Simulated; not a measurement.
We consider cubic perovskite RbCaF3 (cubic form, which distorts at low temperature), described by HSE06 (plane waves, PAW).

Numerical settings: plane-wave cutoff 460 eV, 6×6×6 k mesh, Fermi–Dirac smearing 0.01 eV, scalar-relativistic PAW data made under PBE.

Equation-of-state points:

| V (Å³/atom) | E − E_lowest (meV/atom) | P (GPa) |
|---|---|---|
| 17.069 | 7.87 | 2.944 |
| 17.518 | 1.87 | 1.375 |
| 18.030 | 0.00 | -0.164 |
| 18.416 | 1.64 | -1.172 |
| 18.866 | 6.40 | -2.200 |

**Question.** Estimate the bulk modulus and its pressure derivative from these points.

**Answer.** V0 = 17.971 Å³/atom, B0 = 50.7 GPa, B′ = 4.6 (fit to the energies at full precision).

Note: the relaxation could not lower the start's symmetry, so the cell can be a saddle point above a distorted one.

Computing time: around 21 core-minutes (rough).
